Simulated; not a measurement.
Start from ZnTe in the zinc blende structure (space group F-43m, No. 216; a = 6.113 Å).

One thing is altered: the cell is scaled by 0.9927 in all directions, atoms relaxed at fixed cell.

Levels (PAW): r2SCAN (500 eV, no spin-orbit coupling); HSE06+SOC (420 eV, with spin-orbit coupling).

The geometry is relaxed with r2SCAN.

| Property | Result |
|---|---|
| r2SCAN lowest conduction level above the VBM at special points | Γ 1.90 eV; L 2.24 eV; X 2.57 eV |
| r2SCAN valence-band top at Γ | 0.00, 0.00, 0.00 eV |

With HSE06+SOC at the same geometry, the lowest conduction level above the VBM at special points goes from Γ 1.90 eV; L 2.24 eV; X 2.57 eV to Γ 2.05 eV; L 2.40 eV; X 2.74 eV; the valence-band top at Γ (three highest Kramers pairs, from the VBM) becomes 0.00, 0.00, -0.98 eV (r2SCAN: 0.00, 0.00, 0.00 eV). The threefold valence maximum splits by Δso ≈ 0.98 eV.

Single points use the geometry relaxed with r2SCAN. The spin-orbit shifts are approximate. With Te present, leaving out spin-orbit coupling can change the band edges. The levels and masses belong to the bands next to the band gap. The cells carry an imposed strain or load. Whether these cells are dynamically stable was not tested.
